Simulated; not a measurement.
Phonon-limited resistivity of LiZn₃ (Fm-3m) against temperature in μΩ·cm, the program with PBEsol, DFPT electron-phonon coupling, linearised Boltzmann equation, harmonic crystal at a fixed cell.

```
T         ρ
-----  ----
50 K   0.46
77 K    [?]
100 K  1.53
150 K   2.7
200 K   [?]
250 K   4.9
273 K   [?]
300 K   6.0
350 K   7.0
```

Task: Fill in the missing entries.

Result: 
- 77 K, ρ: 1.02
- 200 K, ρ: 3.8
- 273 K, ρ: 5.4

A metal at this level (no band gap). Only scattering by harmonic phonons is included (no impurities, grain boundaries, electron-electron scattering or thermal expansion). Spin-orbit coupling is left out. The squared frequency of the phonon mode least converged on the k mesh is uncertain by 13 %. The run warned that the eigensolver left some states short of its tolerance. Halving the electron mesh (24x24x24) moves the resistivity by up to 10 %. Smearing 0.20 eV; phonons on a 4x4x4 q mesh, which this run doesn't test and which matters most at low temperature.

Computed structure with no diffraction record at hand here (it may be known, metastable or hypothetical): LiZn3 (Fm-3m).
